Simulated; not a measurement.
Given:

```
Mg3BeS4
1.0
    3.63489     0.00000     0.00000
    0.00000     3.63489     0.00000
    0.00000     0.00000    10.08871
S Be Mg
4 1 3
Direct
  0.00000   0.00000   0.73242
  0.50000   0.50000   0.50000
  0.00000   0.00000   0.26758
  0.50000   0.50000   0.00000
  0.00000   0.00000   0.50000
  0.50000   0.50000   0.25792
  0.00000   0.00000   0.00000
  0.50000   0.50000   0.74208
```

No spin polarisation.

Computed with DFT with PBE, PAW potentials and a 420 eV plane-wave cutoff, no spin-orbit coupling. Settings: 9×9×4 k-points, 0.05 eV Fermi–Dirac smearing.

Question: Predict the electron mass, gap character and band gap.

Answer: 
- Electron mass = 0.29 mₑ along c, 0.40 mₑ across (at M)
- Gap character (in this cell's own zone, which can be folded) = indirect, from a point on Γ–X (0.29 of the way to X, only about 2 meV above Γ) to M
- Band gap = 1.79 eV

Each cell is one ordered arrangement of few atoms, which overstates ordering effects compared with a random alloy. Effective masses come from finite differences of ±0.01 Å⁻¹. No phonon test of stability was made. The cell was made from MgS by this change: x(Be) = 0.25, 8 atoms, P4/mmm.
